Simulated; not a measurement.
Start from BaF2 (space group P6_3/mmc, No. 194; a = 4.3577 Å, c = 5.9960 Å; a Ni2In-type cell from a computed database, not the fluorite phase that is stable at ambient pressure).

The change: cell and atoms relaxed at a pressure of 0.7 GPa.

Levels (PAW): PBEsol (420 eV, no SOC); PBEsol+SOC (420 eV, spin-orbit coupling included).

The geometry is relaxed with PBEsol.

- PBEsol valence-band top at Γ: 0.00, -0.28, -0.28 eV
- PBEsol gap character: indirect, Γ → K
- PBEsol band gap: 5.95 eV

With PBEsol+SOC at the same geometry, the valence-band top at Γ (three highest Kramers pairs, from the VBM) becomes 0.00, -0.21, -0.37 eV (PBEsol: 0.00, -0.28, -0.28 eV); the gap character stays indirect, Γ → K; the band gap stays essentially unchanged (5.94 eV, against 5.95 eV with PBEsol).

Single points use the geometry relaxed with PBEsol. Differences between runs with and without spin-orbit coupling are approximate. Load acts through the strain it causes; cell and atoms are relaxed under it. Whether these cells are dynamically stable was not tested.
